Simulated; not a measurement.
Consider CaO in the rock salt structure (space group Fm-3m, No. 225; a = 4.831 Å). Axes: x, y, z lie along the cube axes.

All numbers come from an electronic-structure code, PBE, PAW, cutoff 420 eV, no SOC.

Before the change:

- Band gap = 3.66 eV

Now apply this change: tensile biaxial strain of 0.42 % in the plane normal to [111], as in epitaxy on a mismatched substrate; the out-of-plane cell vector and the atoms relax.

Q: Estimate the effect on the out-of-plane strain, band gap, in-plane stress and energy relative to the base.

A: The out-of-plane strain comes out as -0.22 %; the band gap decreases by 0.014 eV to 3.64 eV; the mean in-plane stress (compression positive) comes out as -1.0 GPa; the energy increases by 0.4 meV/atom.

Whether these cells are dynamically stable was not tested.
